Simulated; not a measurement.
```
CELL_PARAMETERS angstrom
      5.47217     0.00000     0.00000
     -2.73608     4.73904     0.00000
      0.00000     0.00000    31.69000
ATOMIC_POSITIONS crystal
  S  0.33333 0.00000 0.29502
  S  0.66667 0.66667 0.29502
  S  0.00000 0.33333 0.29502
  W  0.33333 0.33333 0.34451
  W  0.66667 0.00000 0.34451
  W  0.00000 0.66667 0.34451
  S  0.33333 0.00000 0.39768
  S  0.66667 0.66667 0.39768
  S  0.00000 0.33333 0.39768
  Sc 0.66667 0.33333 0.46544
  Sc 0.00000 0.00000 0.46544
  Sc 0.33333 0.66667 0.46544
  Sc 0.66667 0.00000 0.54390
  Sc 0.00000 0.66667 0.54390
  Sc 0.33333 0.33333 0.54390
  Sc 0.66667 0.33333 0.62694
  Sc 0.00000 0.00000 0.62694
  Sc 0.33333 0.66667 0.62694
  Sc 0.66667 0.00000 0.70833
  Sc 0.00000 0.66667 0.70833
  Sc 0.33333 0.33333 0.70833
```

All values below come from PBE+D3(BJ) (plane waves to 420 eV, PAW). Spin–orbit coupling is left out; with elements this heavy it can move edges by tenths of an eV. Its k-point mesh 9×9×1, Fermi–Dirac width 0.05 eV. A dipole correction is on.

Task: Name the layers and their stacking, and give its binding and band alignment.

Result: Sc-slab (√3×√3) on WS2 (√3×√3), started at parallel, shifted by (2/3,1/3) (WS2 trigonal-prismatic (1H); the planes next to the gap being S below and Sc above; layers strained to one cell); relaxed from a spacing of 2.9 Å in a fixed cell, with symmetry holding the lateral registry, so it need not be a minimum against sliding.
```
Item                                                                                                                                                                       Value
----------------------------------------------------------------------------------  --------------------------------------------------------------------------------------------
step of the vacuum level across the stack (top less bottom)                                                                                                             -0.64 eV
in-plane strain of Sc-slab against the same thin slab relaxed alone                                                                                                       -2.4 %
interaction energy of the frozen layers                                                                                                                            -117.6 meV/Å²
interaction energy without the D3 term at this geometry                                                                                                             -58.6 meV/Å²
work functions of the lower and upper faces                                                                                                                     4.36 and 3.71 eV
estimate of the barrier from a rigid shift of the sheet's edges                     withheld, since binding this strong or this close can mix the sheet's bands with the metal's
work function of the free Sc-slab face                                                                                                                                   3.65 eV
electron barrier by the Schottky–Mott rule, from the layers frozen as in the stack                                                                                      -0.19 eV
```
